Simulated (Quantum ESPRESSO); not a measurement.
Output of a Quantum ESPRESSO run (abridged):

```
     Message from routine setup:
     using ibrav=0 with symmetry is DISCOURAGED, use correct ibrav instead
     G-vector sticks info
     --------------------
     sticks:   dense  smooth     PW     G-vecs:    dense   smooth      PW
     Sum        4081    2033    705                91481    32307    6537

     bravais-lattice index     =            0
     lattice parameter (alat)  =      13.2306  a.u.
     unit-cell volume          =     676.8418 (a.u.)^3
     number of atoms/cell      =            5
     number of atomic types    =            3
     number of electrons       =        48.00
     number of Kohn-Sham states=           29
     kinetic-energy cutoff     =      50.0000  Ry
     charge density cutoff     =     400.0000  Ry
     scf convergence threshold =      1.0E-11
     mixing beta               =       0.2000
     number of iterations used =            8  plain     mixing
     Exchange-correlation= SLA  PZ   NOGX NOGC
                           (   1   1   0   0   0   0   0)
     Hubbard projectors: ortho-atomic
     Hubbard parameters of DFT+U (Dudarev formulation) in eV:
     U(Ni-3d) =  6.2000

     crystal axes: (cart. coord. in units of alat)
               a(1) = (  -0.282290   0.282290   0.916856 )
               a(2) = (   0.282290  -0.282290   0.916856 )
               a(3) = (   0.282290   0.282290  -0.916856 )

     reciprocal axes: (cart. coord. in units 2 pi/alat)
               b(1) = (  0.000000  1.771230  0.545342 )
               b(2) = (  1.771230  0.000000  0.545342 )
               b(3) = (  1.771230  1.771230  0.000000 )

     ./k_lda_v1.4.uspp.F.UPF
     Pseudo is Ultrasoft + core correction, Zval =  9.0
     Using radial grid of  841 points,  6 beta functions with:
     Q(r) pseudized with  6 coefficients,  rinner =    1.500   1.500   1.500
                                                       1.500   1.500

     ./ni_lda_v1.4.uspp.F.UPF
   [... lines left out ...]
         5        O      tau(   5) = (   0.0000000   0.0000000   0.2409498  )

     number of k points=    13  Marzari-Vanderbilt smearing, width (Ry)=  0.0100
                       cart. coord. in units 2pi/alat
        k(    1) = (   0.0000000   0.0000000   0.0000000), wk =   0.0156250
        k(    2) = (   0.4428075   0.4428075   0.0000000), wk =   0.0625000
        k(    3) = (  -0.8856149  -0.8856149   0.0000000), wk =   0.0312500
   [... 10 lines left out ...]

     Dense  grid:    91481 G-vectors     FFT dimensions: (  90,  90,  90)

     Smooth grid:    32307 G-vectors     FFT dimensions: (  60,  60,  60)

     Initial potential from superposition of free atoms

     starting charge      44.9944, renormalised to      48.0000

     STARTING HUBBARD OCCUPATIONS:

     =================== HUBBARD OCCUPATIONS ===================
     ------------------------ ATOM    3 ------------------------
     Tr[ns(  3)] (up, down, total) =   5.00000  3.00000  8.00000
     Atomic magnetic moment for atom   3 =   2.00000
     SPIN  1
     eigenvalues:
       1.000  1.000  1.000  1.000  1.000
     SPIN  2
     eigenvalues:
       0.600  0.600  0.600  0.600  0.600

     Number of occupied Hubbard levels =    8.0000

     Atomic wfc used for Hubbard projectors are orthogonalized
     Self-consistent Calculation

     iteration #  1     ecut=    50.00 Ry     beta= 0.20
     Davidson diagonalization with overlap
     ethr =  1.00E-02,  avg # of iterations =  5.7

     =================== HUBBARD OCCUPATIONS ===================
     ------------------------ ATOM    3 ------------------------
     Tr[ns(  3)] (up, down, total) =   2.99191  0.54204  3.53395
     Atomic magnetic moment for atom   3 =   2.44986
     SPIN  1
     eigenvalues:
       0.336  0.651  0.651  0.673  0.680
     SPIN  2
     eigenvalues:
       0.048  0.048  0.101  0.163  0.181

     Number of occupied Hubbard levels =    3.5340

     total energy              =    -516.82144237 Ry
     estimated scf accuracy    <      27.11336584 Ry

     total magnetization       =     2.63 Bohr mag/cell
     absolute magnetization    =     2.82 Bohr mag/cell

     iteration #  2     ecut=    50.00 Ry     beta= 0.20
     Davidson diagonalization with overlap
     ethr =  1.00E-02,  avg # of iterations =  4.5

     total energy              =    -520.86361793 Ry
   [... lines left out ...]

     total magnetization       =     2.00 Bohr mag/cell
     absolute magnetization    =     2.25 Bohr mag/cell

   [... 20 blocks of this kind left out ...]

     iteration # 24     ecut=    50.00 Ry     beta= 0.20
     Davidson diagonalization with overlap
     ethr =  1.00E-13,  avg # of iterations =  4.0

     total energy              =    -521.63582240 Ry
     estimated scf accuracy    <          1.2E-11 Ry

     total magnetization       =     2.00 Bohr mag/cell
     absolute magnetization    =     2.23 Bohr mag/cell

     iteration # 25     ecut=    50.00 Ry     beta= 0.20
     Davidson diagonalization with overlap
     ethr =  1.00E-13,  avg # of iterations =  1.0

     Magnetic moment per site  (integrated on atomic sphere of radius R)
     atom   1 (R=0.160)  charge=  7.4851  magn=  0.0022
     atom   2 (R=0.160)  charge=  7.4851  magn=  0.0022
     atom   3 (R=0.099)  charge= 14.4952  magn=  1.3788
     atom   4 (R=0.099)  charge=  4.5840  magn=  0.2215
     atom   5 (R=0.099)  charge=  4.5840  magn=  0.2215
     End of self-consistent calculation

     =================== HUBBARD OCCUPATIONS ===================
     ------------------------ ATOM    3 ------------------------
     Tr[ns(  3)] (up, down, total) =   4.86827  3.39119  8.25946
     Atomic magnetic moment for atom   3 =   1.47708
     SPIN  1
     eigenvalues:
       0.890  0.991  0.992  0.997  0.997
     SPIN  2
     eigenvalues:
       0.291  0.291  0.836  0.985  0.987

     Number of occupied Hubbard levels =    8.2595

 ------ SPIN UP ------------

          k = 0.0000 0.0000 0.0000 (  4031 PWs)   bands (ev):

   -99.1464 -60.9636 -59.4038 -59.4038 -24.2133 -24.1362 -12.5567 -11.8702
    -8.1827  -7.8796  -7.8796  -7.7207  -7.7207  -7.7163  -2.0556  -2.0556
    -1.7652  -0.4292  -0.2610   2.0204   2.1607   2.6050   2.6050   3.6988
     3.6988   6.6927   9.6736  10.4018  10.9181

          k = 0.4428 0.4428 0.0000 (  4030 PWs)   bands (ev):

   -99.1463 -60.9636 -59.4039 -59.4039 -24.1785 -24.1372 -12.5868 -11.8965
    -8.0928  -8.0083  -7.8073  -7.8030  -7.8027  -7.7213  -2.1279  -2.0794
    -1.6808  -0.3102  -0.3084   1.9733   2.1773   2.3858   2.5077   3.3192
     3.5408   7.5820   9.8179  10.1086  10.5156

   [... 11 blocks of this kind left out ...]

 ------ SPIN DOWN ----------

          k = 0.0000 0.0000 0.0000 (  4031 PWs)   bands (ev):

   -97.1753 -58.5850 -57.7632 -57.7632 -24.2104 -24.1338 -12.1039 -11.4456
    -8.1818  -7.8686  -7.8686  -7.7150  -7.7150  -7.7097  -0.7061   0.7431
     0.9660   2.1533   2.1533   2.4622   2.4627   3.0556   3.0556   6.3611
     6.3611   7.0997   9.7072  10.5665  10.8932

          k = 0.4428 0.4428 0.0000 (  4030 PWs)   bands (ev):

   -97.1753 -58.5850 -57.7633 -57.7633 -24.1759 -24.1347 -12.1391 -11.4771
    -8.0878  -7.9945  -7.7961  -7.7933  -7.7910  -7.7144  -0.6243   0.8905
     0.8983   1.7886   2.0201   2.3463   2.4885   2.8082   3.1381   6.2287
     6.2573   7.8514   9.8855  10.1935  10.6276

   [... 11 blocks of this kind left out ...]

     the Fermi energy is     4.8634 ev

!    total energy              =    -521.63582240 Ry
     estimated scf accuracy    <          6.8E-12 Ry
     smearing contrib. (-TS)   =       0.00000000 Ry
     internal energy E=F+TS    =    -521.63582240 Ry

     The total energy is F=E-TS. E is the sum of the following terms:
     one-electron contribution =    -422.87241500 Ry
     hartree contribution      =     226.50786879 Ry
     xc contribution           =     -67.06414656 Ry
     ewald contribution        =    -258.36596034 Ry
     Hubbard energy            =       0.15883071 Ry

     total magnetization       =     2.00 Bohr mag/cell
     absolute magnetization    =     2.23 Bohr mag/cell

     convergence has been achieved in  25 iterations

     Forces acting on atoms (cartesian axes, Ry/au):

     atom    1 type  1   force =     0.00000000    0.00000000    0.00143328
     atom    2 type  1   force =     0.00000000    0.00000000   -0.00143328
     atom    3 type  2   force =     0.00000000    0.00000000    0.00000000
     atom    4 type  3   force =     0.00000000    0.00000000   -0.02213566
     atom    5 type  3   force =    -0.00000000   -0.00000000    0.02213566

     Total force =     0.031370     Total SCF correction =     0.000013

          total   stress  (Ry/bohr**3)                   (kbar)     P=      -22.35
  -0.00021767  -0.00000000   0.00000000          -32.02       -0.00        0.00
  -0.00000000  -0.00021767   0.00000000           -0.00      -32.02        0.00
   0.00000000   0.00000000  -0.00002037            0.00        0.00       -3.00

   JOB DONE.
```

Problem. What input produced this log?

Solution. Other spellings and defaults could give the same log, and not every line can be read from it. The input that was run (DFT, LDA (PZ)+U, plane waves, GBRV 1.5 ultrasoft (LDA) pseudopotentials):

```fortran
&CONTROL
 calculation = 'scf'
 outdir = './work'
 pseudo_dir = './'
 tprnfor = .true.
 tstress = .true.
/
&SYSTEM
 ibrav = 0
 celldm(1) = 13.2305720230
 nat = 5
 ntyp = 3
 ecutwfc = 50
 ecutrho = 400
 occupations = 'smearing'
 smearing = 'cold'
 degauss = 0.0099958
 nspin = 2
 starting_magnetization(2) = 0.111
/
&ELECTRONS
 conv_thr = 1.0e-11
 mixing_beta = 0.2
/
ATOMIC_SPECIES
K     39.0983  k_lda_v1.4.uspp.F.UPF
Ni    58.6934  ni_lda_v1.4.uspp.F.UPF
O     15.9990  o_lda_v1.2.uspp.F.UPF
ATOMIC_POSITIONS {angstrom}
K     0.0000000000    0.0000000000    8.4399641600
K     0.0000000000    0.0000000000    4.3984358400
Ni    0.0000000000    0.0000000000    0.0000000000
O     0.0000000000    0.0000000000   11.1514342400
O     0.0000000000    0.0000000000    1.6869657600
K_POINTS {automatic}
4 4 4  0 0 0
CELL_PARAMETERS {alat}
  -0.2822897382     0.2822897382     0.9168560451
   0.2822897382    -0.2822897382     0.9168560451
   0.2822897382     0.2822897382    -0.9168560451
HUBBARD {ortho-atomic}
U Ni-3d 6.2
```

The starting cell comes from a database of published, mostly measured structures (it also holds non-ambient and calculated ones), without a prior relaxation at this level. With one magnetic atom in the cell only a parallel order is possible. With U or open f shells several self-consistent states can exist.
